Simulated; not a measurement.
**In2O3: element substitutions**

Start from In₂O₃ in the corundum structure (space group R-3c, No. 167; a = 5.513 Å, c = 14.535 Å (hexagonal axes)).

Each row replaces one element on all its sites; cell and atoms are relaxed. With boron the corundum structure is lost: the cell relaxes to stacked sheets of three-coordinate boron, and c then measures the weakly bound stacking.

Calculations: PBEsol (PAW; 420 eV plane waves; scalar-relativistic without spin-orbit coupling).

| variant | lattice parameter a | c/a ratio | band gap |
|---|---|---|---|
| base | 5.513 Å | 2.637 | 1.11 eV |
| In → Cd | 5.631 Å | 2.600 | zero |
| In → Hg | … | 2.575 | zero |
| In → B | 4.375 Å | … | 4.73 eV |

**Question.** Complete the table.

**Answer.** 
- In → Hg, lattice parameter a: 5.750 Å
- In → B, c/a ratio: 4.480

In₂O₃ and B₂O₃ were run without spin polarisation. The hypothetical Cd₂O₃ and Hg₂O₃ ended ferromagnetic, with about 4.0 and 3.3 μB per 10-atom cell; lower magnetic states were not searched for. Swap products start from the parent's structure and symmetry; they can be hypothetical, and stability was not tested. PBEsol has no dispersion correction, so the sheet spacing in B₂O₃, and with it c/a, is uncertain.
